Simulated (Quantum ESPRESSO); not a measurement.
# Quantum ESPRESSO run on GaN (P6_3mc, 8 atoms in the cell): self-consistent single point

Computed with PBEsol, PseudoDojo standard norm-conserving (PBESOL) pseudopotentials (plane waves; Quantum ESPRESSO 7.5).

The input file:

```fortran
&CONTROL
   calculation = 'scf'
   prefix = 'pwscf'
   outdir = './out'
   pseudo_dir = './'
   tprnfor = .true.
   tstress = .true.
/
&SYSTEM
   ibrav = 0
   nat = 8
   ntyp = 2
   ecutwfc = 85
   occupations = 'smearing'
   smearing = 'cold'
   degauss = 0.0073499
/
&ELECTRONS
   conv_thr = 1.0d-10
/
ATOMIC_SPECIES
Ga    69.7230  Ga.upf
N     14.0070  N.upf
ATOMIC_POSITIONS {crystal}
Ga    0.000000000    0.000000000    0.000000000
Ga    0.000000000    0.000000000    0.500000000
Ga    0.666666667    0.333333333    0.750180000
Ga    0.333333333    0.666666667    0.250180000
N     0.000000000    0.000000000    0.812160000
N     0.000000000    0.000000000    0.312160000
N     0.666666667    0.333333333    0.563290000
N     0.333333333    0.666666667    0.063290000
K_POINTS {automatic}
6 6 2  0 0 0
CELL_PARAMETERS {angstrom}
   3.246641741     0.000000000     0.000000000
  -1.623320870     2.811674224     0.000000000
   0.000000000     0.000000000    10.628672000
```

Output, abridged:

```
     Message from routine setup:
     using ibrav=0 with symmetry is DISCOURAGED, use correct ibrav instead
     G-vector sticks info
     --------------------
     sticks:   dense  smooth     PW     G-vecs:    dense   smooth      PW
     Sum         877     877    253                69213    69213   10803

     bravais-lattice index     =            0
     lattice parameter (alat)  =       6.1353  a.u.
     unit-cell volume          =     654.7492 (a.u.)^3
     number of atoms/cell      =            8
     number of atomic types    =            2
     number of electrons       =        72.00
     number of Kohn-Sham states=           43
     kinetic-energy cutoff     =      85.0000  Ry
     charge density cutoff     =     340.0000  Ry
     scf convergence threshold =      1.0E-10
     mixing beta               =       0.7000
     number of iterations used =            8  plain     mixing
     Exchange-correlation= PBESOL
                           (   1   4  10   8   0   0   0)

     crystal axes: (cart. coord. in units of alat)
               a(1) = (   1.000000   0.000000   0.000000 )
               a(2) = (  -0.500000   0.866025   0.000000 )
               a(3) = (   0.000000   0.000000   3.273743 )

     reciprocal axes: (cart. coord. in units 2 pi/alat)
               b(1) = (  1.000000  0.577350 -0.000000 )
               b(2) = (  0.000000  1.154701  0.000000 )
               b(3) = (  0.000000 -0.000000  0.305461 )

     ./Ga.upf
     Pseudo is Norm-conserving + core correction, Zval = 13.0
     Using radial grid of 1902 points,  6 beta functions with:

     ./N.upf
     Pseudo is Norm-conserving + core correction, Zval =  5.0
     Using radial grid of 1058 points,  4 beta functions with:

     atomic species   valence    mass     pseudopotential
     Ga               13.00    69.72300     Ga( 1.00)
     N                 5.00    14.00700     N ( 1.00)

     12 Sym. Ops. (no inversion) found ( 6 have fractional translation)

   Cartesian axes

     site n.     atom                  positions (alat units)
         1        Ga     tau(   1) = (   0.0000000   0.0000000   0.0000000  )
         2        Ga     tau(   2) = (   0.0000000   0.0000000   1.6368717  )
         3        Ga     tau(   3) = (   0.5000000   0.2886751   2.4558968  )
         4        Ga     tau(   4) = (  -0.0000000   0.5773503   0.8190251  )
         5        N      tau(   5) = (   0.0000000   0.0000000   2.6588034  )
         6        N      tau(   6) = (   0.0000000   0.0000000   1.0219317  )
         7        N      tau(   7) = (   0.5000000   0.2886751   1.8440669  )
         8        N      tau(   8) = (  -0.0000000   0.5773503   0.2071952  )

     number of k points=    14  Marzari-Vanderbilt smearing, width (Ry)=  0.0073
                       cart. coord. in units 2pi/alat
        k(    1) = (   0.0000000   0.0000000   0.0000000), wk =   0.0277778
        k(    2) = (   0.0000000   0.0000000  -0.1527304), wk =   0.0277778
        k(    3) = (   0.0000000   0.1924501   0.0000000), wk =   0.1666667
   [... 11 lines left out ...]

     Dense  grid:    69213 G-vectors     FFT dimensions: (  40,  40, 120)

     Initial potential from superposition of free atoms

     starting charge      71.9902, renormalised to      72.0000

     Self-consistent Calculation

     iteration #  1     ecut=    85.00 Ry     beta= 0.70
     Davidson diagonalization with overlap
     ethr =  1.00E-02,  avg # of iterations =  3.1

     total energy              =    -692.93056028 Ry
     estimated scf accuracy    <       1.89084584 Ry

     iteration #  2     ecut=    85.00 Ry     beta= 0.70
     Davidson diagonalization with overlap
     ethr =  2.63E-03,  avg # of iterations =  3.1

     WARNING: integrated charge=    72.00081274, expected=    72.00000000

     total energy              =    -693.48136841 Ry
     estimated scf accuracy    <       2.00001982 Ry

     iteration #  3     ecut=    85.00 Ry     beta= 0.70
     Davidson diagonalization with overlap
     ethr =  2.63E-03,  avg # of iterations =  2.0

     negative rho (up, down):  6.128E-07 0.000E+00

     WARNING: integrated charge=    71.99967001, expected=    72.00000000

     total energy              =    -693.81183732 Ry
     estimated scf accuracy    <       0.01765868 Ry

   [... 8 blocks of this kind left out ...]

     iteration # 12     ecut=    85.00 Ry     beta= 0.70
     Davidson diagonalization with overlap
     ethr =  7.80E-11,  avg # of iterations =  3.5

     total energy              =    -693.82739386 Ry
     estimated scf accuracy    <          7.4E-09 Ry

     iteration # 13     ecut=    85.00 Ry     beta= 0.70
     Davidson diagonalization with overlap
     ethr =  1.03E-11,  avg # of iterations =  2.0

     End of self-consistent calculation

          k = 0.0000 0.0000 0.0000 (  8561 PWs)   bands (ev):

    -5.8832  -5.4551  -5.4075  -5.1990  -3.9414  -3.9348  -3.9348  -3.9178
    -3.9178  -3.8817  -3.8817  -3.8750  -3.8750  -3.7011  -3.7011  -3.6954
    -3.6954  -3.6589  -3.6589  -3.6412  -3.6412  -3.5501  -3.5302  -2.3490
     2.8041   5.7536   5.7656   8.6383   8.6383   9.0471   9.0471   9.1169
     9.1169   9.5194   9.5723   9.5723  10.9596  13.1827  13.4733  13.6015
    17.5494  17.9722  18.0853

          k = 0.0000 0.0000-0.1527 (  8590 PWs)   bands (ev):

    -5.7353  -5.7353  -5.2428  -5.2428  -3.9265  -3.9265  -3.9265  -3.9265
    -3.8786  -3.8786  -3.8786  -3.8786  -3.8705  -3.8705  -3.6978  -3.6978
    -3.6978  -3.6978  -3.6500  -3.6500  -3.6500  -3.6500  -2.8362  -2.8362
     3.7429   3.7429   7.9765   7.9765   8.7633   8.7633   8.7633   8.7633
     9.4237   9.4237   9.4237   9.4237  12.1824  12.1824  13.6246  13.6246
    17.8471  17.8471  18.6903

   [... 12 blocks of this kind left out ...]

     the Fermi energy is    10.1405 ev

!    total energy              =    -693.82739386 Ry
     estimated scf accuracy    <          5.5E-11 Ry
     smearing contrib. (-TS)   =       0.00000000 Ry
     internal energy E=F+TS    =    -693.82739386 Ry

     The total energy is F=E-TS. E is the sum of the following terms:
     one-electron contribution =    -225.29710480 Ry
     hartree contribution      =     179.02504000 Ry
     xc contribution           =    -190.04115710 Ry
     ewald contribution        =    -457.51417195 Ry

     convergence has been achieved in  13 iterations

     Forces acting on atoms (cartesian axes, Ry/au):

     atom    1 type  1   force =     0.00000000    0.00000000    0.00382860
     atom    2 type  1   force =    -0.00000000    0.00000000    0.00382860
     atom    3 type  1   force =     0.00000000    0.00000000   -0.00068823
     atom    4 type  1   force =     0.00000000    0.00000000   -0.00068823
     atom    5 type  2   force =     0.00000000   -0.00000000    0.00367700
     atom    6 type  2   force =     0.00000000    0.00000000    0.00367700
     atom    7 type  2   force =     0.00000000    0.00000000   -0.00681737
     atom    8 type  2   force =     0.00000000    0.00000000   -0.00681737

     Total force =     0.012258     Total SCF correction =     0.000009

          total   stress  (Ry/bohr**3)                   (kbar)     P=     -103.82
  -0.00068870   0.00000000   0.00000000         -101.31        0.00        0.00
   0.00000000  -0.00068870  -0.00000000            0.00     -101.31       -0.00
   0.00000000   0.00000000  -0.00073987            0.00        0.00     -108.84

   JOB DONE.
```

The run converged in 13 iterations.

The starting cell was generated: these elements placed on a structure prototype, without a prior relaxation; it need not be a known phase or ordering of this composition. Its lattice was rescaled by a random factor within 2.5 % of one. With a pressure of about -10 GPa the cell is away from its equilibrium volume at this level.

Cost on one core of a shared machine: roughly 2 min.
